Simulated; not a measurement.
zinc blende HgS, (001) cell, strained to MgSe (HgS held in this type, which need not be the stable form; held in plane at the PBE lattice of MgSe, itself taken as zinc blende and not as rock salt): strain +0.06 and +0.06 % in plane, -0.10 % along the normal after relaxing.

```xyz
4
Lattice="4.2393 0.0000 0.0000 0.0000 4.2393 0.0000 0.0000 0.0000 5.9856" Properties=species:S:1:pos:R:3 pbc="T T T"
Hg     0.0000     0.0000     0.0000
S      2.1196     0.0000     1.4964
Hg     2.1196     2.1196     2.9928
S      0.0000     2.1196     4.4892
```

Levels used, each named beside its values: PBE (plane waves to 420 eV, PAW); PBE with spin-orbit coupling (plane waves to 420 eV, PAW); HSE06 (plane waves to 420 eV, PAW); HSE06 with spin-orbit coupling (plane waves to 420 eV, PAW). Geometries and values that name no level are of the first. Values not marked SOC have no spin–orbit coupling. Its k-point mesh 7×7×5, Fermi–Dirac width 0.01 eV. HSE06 ran on meshes of its own (5×5×4, 4×4×3); its edges and gaps are taken over the mesh and over extra points off it, mostly where PBE has its edges.

All levels ran on one geometry.

| level | mesh | gap (eV) | valence edge over the mean potential (eV) | conduction edge (eV) |
|---|---|---|---|---|
| PBE | 7×7×5 | under 0.05 | – | – |
| HSE06 | 5×5×4 | … | … | … |
| PBE+SOC | 7×7×5 | under 0.05 | – | – |
| HSE06+SOC | 4×4×3 | … | … | … |

Task: Complete the blanks.

Result: 
- HSE06, gap (eV): 0.31
- HSE06, valence edge over the mean potential (eV): 1.42
- HSE06, conduction edge (eV): 1.73
- HSE06+SOC, gap (eV): 0.29
- HSE06+SOC, valence edge over the mean potential (eV): 1.44
- HSE06+SOC, conduction edge (eV): 1.73
